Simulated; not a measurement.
## Carrier properties of GaN under load (space group Imm2)

Data:

```
GaN
1.0
   -0.03010     2.24974     2.31666
    2.24974    -0.03010     2.31666
    2.21964     2.21964     0.00000
Ga N
1 1
Direct
  0.99826   0.99826   0.00174
  0.25174   0.25174   0.24826
```

These are r2SCAN with spin-orbit coupling, rigid bands (plane waves, PAW) values and carry that method's errors. Condition of this run: biaxial stress in (110) of -8 GPa (compression positive) (the target of the relaxation). Cell: cell and atoms relaxed with PBEsol, then loaded as said.

```
Property                                                                                                                                                              Value
---------------------------------------------------------------------------------------------------------------------------------------  ----------------------------------
band gap                                                                                                                                                            1.81 eV
electron conductivity mass (300 K, dilute)                                                                                               0.166 (x), 0.166 (y), 0.172 (z) mₑ
hole conductivity mass (300 K, dilute)                                                                                                      0.49 (x), 0.49 (y), 1.06 (z) mₑ
effective density of states N_c (300 K)                                                                                                                         1.7e18 cm⁻³
effective density of states N_v (300 K)                                                                                                                         3.1e19 cm⁻³
density-of-states mass, electrons                                                                                                                                  0.164 mₑ
density-of-states mass, holes                                                                                                                                       1.14 mₑ
Seebeck coefficient, n-type 1e19 cm⁻³, 300 K                                                                                                                       -99 μV/K
best n-type power factor at 300 K for τ = 10 fs (best axis; densities from 1e16 to 1e21 cm⁻³ tried, whether or not they can be reached)        1.56 μW/(cm·K²) at 1e19 cm⁻³
Seebeck coefficient, p-type 1e19 cm⁻³, 300 K                                                                                                                       319 μV/K
```

Rigid bands; masses and Seebeck coefficients take one relaxation time τ for all states and one kind of carrier; polarons and phonon drag are left out. The conductivity masses come from the diagonal elements of the conductivity tensor along the Cartesian axes, which aren't all principal axes here. For holes the xy element is nearly as large as xx, so they are far lighter along [110], the normal of the loaded plane, than along [1-10]. Geometry: cell and atoms relaxed with PBEsol.

This is zinc-blende GaN (space group No. 216), whose symmetry the load lowers to Imm2. The form stable at room temperature and pressure is wurtzite (space group No. 186).
